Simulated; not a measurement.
A stack in vacuum: Co-slab (1×1) on hBN (1×1), started at parallel, shifted by (1/3,2/3) (facing Co atop N, held by symmetry; layers strained to one cell; started ferromagnetic); the local minimum reached from a spacing of 3.1 Å, and another start can end elsewhere.

Level of theory: PBE+D3(BJ) (plane waves to 420 eV, PAW). Scalar-relativistic, without spin–orbit coupling. Its k-point mesh 21×21×1, Fermi–Dirac width 0.05 eV. A dipole correction is on.

Task: Predict its spacing, binding and band alignment.

Result: The gap between facing atomic planes comes out as 2.00 Å. The step of the vacuum level across the stack (top less bottom) is +1.34 eV, the in-plane strain of Co-slab against the same thin slab relaxed alone comes out as +2.6 % and the interaction energy of the frozen layers comes out as -93.4 meV/Å². The end of the close start of the same cell is spacing 2.00 Å, energy 0.0 meV/Å² against this one. The interaction energy without the D3 term at this geometry comes out as -39.0 meV/Å². The work functions of the lower and upper faces is 3.59 and 4.94 eV. The estimate of the barrier from a rigid shift of the sheet's edges is withheld, since binding this strong or this close can mix the sheet's bands with the metal's, the work function of the free Co-slab face is 4.91 eV and the electron barrier by the Schottky–Mott rule, from the layers frozen as in the stack is 3.94 eV.
